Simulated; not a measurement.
Carrier properties of LiNbO3 (R-3c)

```yaml
crystal:
  lattice:
    - [2.59121, 1.49603, 4.54910]
    - [-2.59121, 1.49603, 4.54910]
    - [0.00000, -2.99207, 4.54910]
  atoms:
    - { symbol: Li, position: [0.25000, 0.25000, 0.25000] }
    - { symbol: Li, position: [0.75000, 0.75000, 0.75000] }
    - { symbol: Nb, position: [0.50000, 0.50000, 0.50000] }
    - { symbol: Nb, position: [0.00000, 0.00000, 0.00000] }
    - { symbol: O, position: [0.12961, 0.37039, 0.75000] }
    - { symbol: O, position: [0.87039, 0.62961, 0.25000] }
    - { symbol: O, position: [0.75000, 0.12961, 0.37039] }
    - { symbol: O, position: [0.25000, 0.87039, 0.62961] }
    - { symbol: O, position: [0.37039, 0.75000, 0.12961] }
    - { symbol: O, position: [0.62961, 0.25000, 0.87039] }
```

Calculation: PBEsol with spin-orbit coupling, rigid bands (plane waves, PAW). Condition of this run: spin-orbit coupling switched on. Geometry: cell and atoms relaxed with PBEsol.

band gap: 2.55 eV
electron conductivity mass (300 K, dilute): 0.72 (x), 0.72 (y), 0.48 (z) mₑ
hole conductivity mass (300 K, dilute): 2.9 (x), 2.9 (y), 2.6 (z) mₑ
effective density of states N_c (300 K): 9.8e19 cm⁻³
effective density of states N_v (300 K): 5.5e20 cm⁻³
density-of-states mass, electrons: 2.5 mₑ
density-of-states mass, holes: 7.8 mₑ
Seebeck coefficient, n-type 1e19 cm⁻³, 300 K: -423 μV/K
best n-type power factor at 300 K for τ = 10 fs (best axis; densities from 1e16 to 1e21 cm⁻³ tried, whether or not they can be reached): 41 μW/(cm·K²) at 3e20 cm⁻³
Seebeck coefficient, p-type 1e19 cm⁻³, 300 K: 545 μV/K

Rigid bands; masses and Seebeck coefficients take one relaxation time τ for all states and one kind of carrier; polarons and phonon drag are left out.

LiNbO3 (R-3c) is not the form stable at room temperature and pressure; it is a metastable, high-pressure, high- or low-temperature or hypothetical form.
